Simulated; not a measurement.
```
MgNaF3
1.0
    3.90721     0.00000     0.00000
    0.00000     3.90721     0.00000
    0.00000     0.00000     3.90721
Na Mg F
1 1 3
Direct
  0.00000   0.00000   0.00000
  0.50000   0.50000   0.50000
  0.00000   0.50000   0.50000
  0.50000   0.50000   0.00000
  0.50000   0.00000   0.50000
```

The cell was generated from a structure type, relaxed within its symmetry, and need not be the phase found at ambient conditions. The cell is fixed at its relaxed static size. Melting and transitions to other phases are not modelled.

Problem. Estimate each atom's mean-square displacement (sum over three axes) at 600 K from path-integral sampling on the energy surface fitted in the stochastic self-consistent harmonic approximation in a 2×2×2 supercell, PBEsol functional, plane-wave PAW.

Solution. Na1 0.13 Å², Mg2 0.029 Å², F3 0.24 Å², F4 0.24 Å², F5 0.24 Å². Displacements are measured from the ideal cubic sites. The run finds the cubic structure unstable at 600 K, so fluorine's value includes tilts of the octahedra away from these sites and isn't purely vibration about a stable structure. Waves longer than the supercell are missing, so the values can change with its size. Over all wave vectors of the supercell the softest harmonic mode is 123i cm⁻¹ at q = (0.50, 0.50, 0.50); the softest of the Hessian is 36i cm⁻¹ at q = (0.00, 0.50, 0.50) at 300 K (error 12; the run's verdict: undecided), 32i cm⁻¹ at q = (0.00, 0.50, 0.50) at 600 K (error 8; the run's verdict: unstable).
